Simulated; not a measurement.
## Thickness series in hypothetical diamond Zr

Take Zr in the diamond structure (space group Fd-3m, No. 227; a hypothetical phase, not in the database extracts checked) as the base.

```
Zr
1.0
    0.00000     3.13913     3.13913
    3.13913     0.00000     3.13913
    3.13913     3.13913     0.00000
Zr
2
Cartesian
  1.56956   1.56956   1.56956
  0.00000   0.00000   0.00000
```

Cartesian axes are those of the cell as printed.

Free-standing slabs (2 atom(s) a layer) normal to [110] with 15 Å of vacuum; in-plane cell held at bulk, atoms relaxed. Layers are counted as cut from the bulk: on relaxation the slab of 4 layers collapsed into two denser atomic planes, so it is thinner than that of 3. The slabs of 5 and 6 layers also contracted strongly along the normal, so their thicknesses are not those of slabs that keep the diamond structure.

The values are results of Kohn–Sham DFT with the PBE functional, run with PAW and 420 eV plane waves, no spin-orbit coupling, not measurements.

Notes on the quantities. layer's space group: with vacuum.

```csv
variant,thickness between the outermost nuclei,shortest interatomic distance,layer's space group
base,–,2.719 Å,–
1 layer,–,2.495 Å,Pmma (No. 51)
2 layers,2.14 Å,2.454 Å,Pmna (No. 53)
3 layers,3.67 Å,2.460 Å,Pmma (No. 51)
4 layers,2.69 Å,2.718 Å,Cmme (No. 67)
5 layers,6.76 Å,2.524 Å,Pmma (No. 51)
6 layers,7.82 Å,2.561 Å,Pmna (No. 53)
```

No phonon test of stability was made. All final runs are without spin polarisation. Ordinary hcp Zr is non-magnetic; whether these open structures would be magnetic is not shown by these runs.
